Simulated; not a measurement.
Starting geometry of a relaxation of a model of amorphous Si24O49Zn, as a machine-learned potential (CHGNet) left it. It is a model cell: composition and starting density were chosen by hand, and all elements were melted together.

```
ZnO49Si24
1.0
   10.36299     0.00000     0.00000
    0.00000    10.36299     0.00000
    0.00000     0.00000    10.36299
Si O Zn
24 49 1
Cartesian
  0.18127   9.65734   4.72991
  0.66644   4.70424   6.70159
 10.26234   9.56190   7.87739
  3.00701   8.87864   3.79261
  9.58459  10.36227   0.43716
  8.71548   2.96403   1.12237
  6.88829   1.96494   7.35740
  5.86682   3.56668   1.28082
  4.16897   8.01235   9.81961
  2.08213   9.08711   1.04411
  5.87733   8.73252   4.74691
  8.91467   4.06517   8.65738
  2.47085   2.92420   5.24660
  6.89691   6.11755   5.34261
  7.91839   5.41204   2.51506
  3.10240   5.54385   8.39574
  3.15027   6.65380   1.88236
  3.34916   3.04909   9.97205
  9.08887   6.70551   7.29479
  3.22623   3.43965   2.37277
  4.97848   4.07697   6.60999
  5.54182   9.73652   7.72392
  2.70399   0.81768   7.66075
  8.39904   8.50318   2.72025
 10.28918   3.75721   7.81454
  4.53897   5.07679   7.80882
  2.45310   1.62221   6.23885
  6.15208   9.25387   6.27734
  3.24964   9.29306  10.27462
  4.01351  10.24901   7.48077
  2.64832   9.71528   2.43758
  0.73579   9.84254   0.65790
  4.40184   7.08801   0.84217
  9.50158   1.53828   1.00612
  3.26307   7.30587   3.38113
  8.58905   5.65971   8.45441
  5.39608   2.60560   7.12693
  4.85195   3.23025   2.51918
  9.87734   9.81454   6.27769
  2.95388   5.05609   2.12843
  9.39959  10.23407   9.13748
  5.44069   8.59086   8.93575
  2.67156   4.47944   9.55034
  6.28112   4.77309   5.97650
  1.72571   9.06131   4.81471
 10.04418   5.89976   6.23005
  8.93455   4.10392   2.31615
  7.59730   1.78435   5.93205
  5.70926   7.10219   4.82753
  0.08533   0.80084   4.13293
  6.56417   5.03079   1.63770
  6.55645   0.57775   8.18776
  2.51704   2.71448   3.63619
  3.23810   7.08295   8.85280
  8.57725   9.45059   1.37736
  7.77648   7.03746   6.38784
  7.76663   5.51514   4.12338
  1.06133   3.73280   5.46782
  3.74801   3.89023   5.56548
  9.20534   3.84902  10.21802
  9.91868   7.94139   7.98691
  7.12507   2.53535   1.15055
  1.96729   5.48208   7.25391
  8.34797   6.95679   2.11938
  1.84772   7.44740   1.21764
  7.73491   3.03373   8.25898
  9.65803   8.63228   3.77646
  2.68806   2.64588   1.04585
  4.95512   3.38409  10.27510
  1.42513  10.18386   7.98547
  7.05868   8.97187   3.59985
  4.45090   9.41805   4.33150
  2.98816   1.90408   8.86749
  9.14055   1.62028   5.07953
```

Calculation: PBE, scalar-relativistic without spin-orbit coupling (plane waves to 420 eV, PAW). Sampling: the zone centre alone; Fermi-Dirac width 0.02 eV; no spin polarisation. The cell may change its shape at fixed volume.

Cut-offs for bonds: Si-Si 2.60 Å, Si-O 1.90 Å, Si-Zn 2.56 Å, O-O 1.58 Å, O-Zn 2.26 Å, Zn-Zn 2.68 Å. Two cations that share two anions don't count as bonded, nor two that share one unless they lie closer than Si-Si 2.38 Å, Si-Zn 2.49 Å, Zn-Zn 2.61 Å.

**Question.** What does the relaxation do?

**Answer.** The energy falls by 11 meV/atom in 15 steps, and the largest force component goes from 0.36 to 0.018 eV/Å. The calculation finished and met its thresholds. Stress components of up to 0.5 GPa stay. Mean coordination at one set of cut-offs (metal atoms count anions alone where O, N, F or Cl are present): Si 4.00 to 4.00, O 2.00 to 2.00, Zn 2.00 to 2.00.

**Question.** How do the atoms move (Å, apart from the cell's own change and a common shift)?

**Answer.** 
```
atom     dx     dy     dz
----  -----  -----  -----
O25   -0.35  -0.21  -0.54
O63   -0.18  -0.30   0.27
O47    0.10   0.21  -0.31
O60    0.18  -0.03  -0.33
O50    0.10   0.26   0.25
O56    0.21  -0.01  -0.28
O53    0.27  -0.23   0.03
O57   -0.12  -0.23  -0.15
Si6    0.10   0.12  -0.24
O51    0.13   0.11  -0.21
Zn74  -0.01   0.04   0.26
O58    0.21   0.03  -0.16
O36    0.00  -0.05  -0.25
O62    0.11   0.08  -0.22
Si12  -0.08  -0.06  -0.23
O68    0.18  -0.17   0.04
O46    0.20   0.03  -0.14
O67    0.01   0.23   0.08
O54   -0.21  -0.06   0.10
O55    0.00   0.18   0.16
Si24   0.02   0.18   0.14
Si1    0.05   0.19   0.12
Si19   0.08  -0.02  -0.22
O66   -0.22   0.00   0.07
O64    0.03   0.15   0.15
O43    0.05  -0.08   0.19
Si8    0.12   0.04  -0.17
O65   -0.09  -0.07   0.18
O71    0.02   0.15   0.14
O28   -0.10  -0.17   0.07
O34    0.13   0.15  -0.02
Si16  -0.13  -0.11   0.11
O52   -0.19   0.00   0.00
Si9   -0.18  -0.04   0.07
O39    0.00   0.15   0.12
O38    0.14   0.05  -0.12
Si20   0.15  -0.10   0.02
Si7   -0.19   0.02   0.00
O42   -0.18  -0.05   0.02
Si2   -0.01  -0.08  -0.16
O44    0.07   0.06   0.16
O32   -0.01  -0.01   0.18
O35   -0.14  -0.03   0.10
O45   -0.02   0.14   0.10
Si22  -0.15  -0.08   0.02
Si17  -0.12  -0.06   0.10
Si10  -0.06  -0.02   0.15
O41    0.08  -0.02   0.14
O30   -0.09  -0.12  -0.07
O49    0.08  -0.10  -0.10
O33   -0.16  -0.01   0.03
O40    0.01  -0.11   0.11
O26   -0.15   0.03  -0.01
Si5    0.09   0.07   0.11
Si15   0.03   0.08  -0.12
Si13   0.13  -0.05  -0.02
O48   -0.14   0.01   0.01
Si14   0.05  -0.05  -0.11
O69    0.09   0.02  -0.10
O29   -0.10   0.00   0.09
O59    0.12   0.03  -0.05
O37   -0.13   0.01   0.01
Si18   0.11  -0.06   0.04
O31    0.01   0.00   0.11
O72    0.00  -0.07   0.08
Si4   -0.03   0.02   0.09
O73    0.09  -0.04   0.00
O61   -0.02   0.01  -0.08
Si11  -0.04  -0.05   0.04
O27    0.05   0.02   0.05
Si3    0.00   0.04   0.05
O70    0.00   0.01   0.06
Si21  -0.02   0.04   0.03
Si23   0.04  -0.02  -0.01
```
